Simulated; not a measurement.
The (100) surface of cubic CsPbBr3 (a phase of room or higher temperature, not the 0 K ground state) in its 1x1 cell (cut with top plane Br + Cs, bottom plane Br + Cs), relaxed from an ideal cut (the real face may reconstruct), outermost plane spacing 3.00 Å in the ideal cut (one of several cuts of this face), with 1 Cs, 1 Br a cell over the bulk's ratio

These are PBE (plane waves to 420 eV, PAW) values and carry that method's errors.

Model: 12-atom slab, Br7Cs3Pb2, 12.0 Å thick at the start, 4x4x1 mesh, Fermi-Dirac 0.025 eV, dipole correction, all atoms relaxed; symmetry of the start imposed; no spin, no spin-orbit, no U.

```json
{
  "ionisation potential (bulk valence edge below the top vacuum level)": "4.66 eV",
  "gap_of_the_slab_on_its_k_mesh": "2.06 eV",
  "highest_filled_level_below_the_top_vacuum_level": "4.96 eV",
  "energy_released_by_relaxation": "0.30 eV",
  "cost": "roughly 6 core-minutes"
}
```
